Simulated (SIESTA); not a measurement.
A self-consistent single point of BaC₂ (C2/c, 6 atoms in the cell) with SIESTA.

Method of the run: LDA PW92, numerical atomic orbitals DZP, PseudoDojo LDA standard norm-conserving potentials (rewritten from UPF to PSML) run with SIESTA 5.4.2.

```
BaC2
1.0
    3.77493    -2.35399     0.00000
    3.77493     2.35399     0.00000
   -2.83915     0.00000     7.71389
Ba C
2 4
Direct
  0.81021   0.18979   0.25000
  0.18979   0.81021   0.75000
  0.58597   0.89327   0.44553
  0.41403   0.10673   0.55447
  0.10673   0.41403   0.05447
  0.89327   0.58597   0.94553
```

Reference input (self-consistent single point, DFT, GGA PBEsol, numerical atomic orbitals DZP, PseudoDojo PBEsol standard norm-conserving potentials (rewritten from UPF to PSML)): XC.functional = GGA; XC.authors = PBEsol; potentials = PseudoDojo PBEsol standard; PAO.BasisSize = DZP; PAO.EnergyShift = 0.01 Ry; MeshCutoff = 350 Ry; kgrid.MonkhorstPack = 5 5 3; OccupationFunction = FD; ElectronicTemperature = 50 meV; MaxSCFIterations = 150; SCF.Mixer.Method = Pulay; SCF.Mixer.Weight = 0.25. This run's input differs from it in these lines:

```diff
@@ -1,2 +1,2 @@
-# files in the folder: Ba.psml C.psml (PseudoDojo PBEsol standard)
+# files in the folder: Ba.psml C.psml (PseudoDojo LDA standard)
 SystemName  BaC2
@@ -26,4 +26,4 @@
 
-XC.functional                GGA
-XC.authors                   PBEsol
+XC.functional                LDA
+XC.authors                   PW92
 PAO.BasisSize                DZP
```

Output (repeated stretches shortened):

```
        iscf     Eharris(eV)        E_KS(eV)     FreeEng(eV)     dDmax    Ef(eV) dHmax(eV)
   scf:    1    -2164.998047    -2173.619727    -2173.619727  1.586772 -5.385579  7.292200
   scf:    2    -2180.570030    -2177.473671    -2177.473671  0.166018 -5.725375  3.375400
   scf:    3    -2178.955689    -2178.579019    -2178.579019  0.204641 -4.362337  0.324807
   scf:    4    -2178.330449    -2178.501237    -2178.501237  0.084064 -4.542954  0.982936
   scf:    5    -2178.647084    -2178.588491    -2178.588491  0.044012 -4.540851  0.273341
   scf:    6    -2178.599104    -2178.595663    -2178.595663  0.015794 -4.529317  0.015365
   scf:    7    -2178.595668    -2178.595666    -2178.595666  0.000073 -4.528612  0.014541
   scf:    8    -2178.595690    -2178.595685    -2178.595685  0.000942 -4.525759  0.001403
   scf:    9    -2178.595685    -2178.595685    -2178.595685  0.000139 -4.525999  0.000816
   scf:   10    -2178.595685    -2178.595685    -2178.595685  0.000052 -4.525992  0.000008
SCF Convergence by DM+H criterion
max |DM_out - DM_in|         :     0.0000515574
max |H_out - H_in|      (eV) :     0.0000083793
SCF cycle converged after 10 iterations

Using DM_out to compute the final energy and forces

siesta: E_KS(eV) =            -2178.5957

siesta: E_KS - E_eggbox =     -2178.5957

siesta: Atomic forces (eV/Ang):
     1    0.000000   -0.174609   -0.000000
     2   -0.000000    0.174609   -0.000000
     3    0.252040   -2.182481   -2.036768
     4   -0.252040    2.182481    2.036768
     5   -0.252040   -2.182481    2.036768
     6    0.252040    2.182481   -2.036768
   Tot   -0.000000    0.000000    0.000000
   Max    2.182481
   Res    1.413460    sqrt( Sum f_i^2 / 3N )
   Max    2.182481    constrained

   [... lines left out ...]
siesta: FreeEng =     -2178.595685
siesta: Cell volume =        137.093509 Ang**3
siesta:          19.23947557         84.79845269  kBar
   [... lines left out ...]
   4  4.389   1.060   0.249   1.025   0.985   0.778   0.063   0.069   0.095
   [... 5 lines left out ...]

mulliken: Qtot =       36.000

Mulliken Atomic Populations:
Atom #   charge [q] valence [e]  Species
     1     0.778147    9.221853  Ba
     2     0.778147    9.221853  Ba
     3    -0.389073    4.389073  C
     4    -0.389073    4.389073  C
     5    -0.389073    4.389073  C
     6    -0.389073    4.389073  C
 Total     0.000000
```

The run converged in 10 iterations. Against the reference run the pressure goes from 4.04 to 1.92 GPa, the largest force on an atom (length of the vector, not the largest component that the log prints as Max) goes from 3.574 to 2.996 eV/Å and the gap on the mesh goes from 3.712 to 3.696 eV.

The starting cell comes from a database of computed structures (which also holds hypothetical and non-ambient phases and stackings), without a prior relaxation at this level. Its lattice was rescaled by a random factor within 2.5 % of one. Values carry the incompleteness of an atom-centred basis. The Ba basis here has only s and p orbitals. Without the empty 5d shell, which belongs to the low conduction bands, both gaps come out too large and aren't a fair measure of either functional. Forces in this geometry exceed 1 eV/Å.

Cost on one core of a shared machine: roughly 50 s.
